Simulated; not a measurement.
The slab is C(111) 1x1 surface, 12 top atoms, 3 bilayers, bottom bilayer H-capped and fixed, every top atom capped by H; cell 7.5 x 8.7 Å; about 5 Å thick over the host's atoms, 36 atoms held. Level of theory: PBE-D3(BJ) (plane waves to 420 eV, PAW). Sampling: 2x1x1 k points. The slab states were run without spin polarisation. No Hubbard U. Slab thickness, cell and mesh are as stated and are not converged limits. No zero-point or entropy terms are included. Each state was relaxed from one prepared geometry.

One DMZ a cell is brought to C(111):H. Relaxed result near the molecule:

```csv
atom,x (Å),y (Å),z (Å)
H(14),0.000,8.709,7.819
H(15),1.258,2.175,7.819
H(30),0.000,4.355,7.818
H(31),1.259,6.531,7.814
H(46),2.516,8.710,7.819
H(47),3.775,2.175,7.817
H(62),2.515,4.353,7.816
H(94),5.031,4.354,7.817
H(95),-1.258,6.532,7.818
Zn(a0),2.095,5.006,10.486
C(a1),3.378,3.562,10.524
H(a2),3.641,3.295,11.558
H(a3),2.973,2.664,10.035
H(a4),4.302,3.839,9.999
C(a5),0.802,6.441,10.553
H(a6),-0.101,6.183,9.982
H(a7),0.501,6.647,11.590
H(a8),1.211,7.370,10.129
```

### Question
What is the adsorption energy against the free DMZ and the slab before, and how much of it is dispersion?

### Answer
-0.35 eV (negative: bound); the D3 term gives -0.38 eV of it. Its closest contacts to the rest of the cell: H(a4)...H(94) 2.36 Å, H(a3)...H(47) 2.41 Å, H(a8)...H(31) 2.46 Å.

Here DMZ is dimethylzinc.
